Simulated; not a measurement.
# A computed series for NaOH: response to strain

Start from NaOH (space group Cmcm, No. 63; a = 3.404 Å, b = 10.886 Å, c = 3.371 Å; a cell from a computed database, its experimental status unchecked; layered, stacked along the Cartesian y axis). Axes: x, y, z lie along a, b, c of the conventional cell.

Strains are applied to the cell and any free atomic positions relax; under biaxial strain the out-of-plane vector relaxes too; under stress the whole cell relaxes.

Calculations: Kohn–Sham DFT with the PBEsol functional, run with PAW and 420 eV plane waves, spin-orbit coupling left out.

Notes on the quantities. band gap: an upper bound: an edge found on the path is not a true extremum; the base alone; energy relative to the base: free energy F.

| case | band gap | volume per atom | energy relative to the base | space group |
|---|---|---|---|---|
| base | 2.99 eV | 10.41 Å³ | 0 meV/atom | Cmcm (No. 63) |
| biaxial strain −1.62 %, plane normal [001], relaxed out of plane | 3.10 eV | 10.13 Å³ | +1.2 meV/atom | Cmcm (No. 63) |
| tensor shear ε_xz = +1.24 % | 2.99 eV | 10.41 Å³ | +0.6 meV/atom | C2/c (No. 15) |
| uniaxial stress, 5 GPa tension along x | 2.73 eV | 10.82 Å³ | +12 meV/atom | Cmcm (No. 63) |

Stability under load was not tested beyond the relaxation. No dispersion term is included in the PBEsol runs.
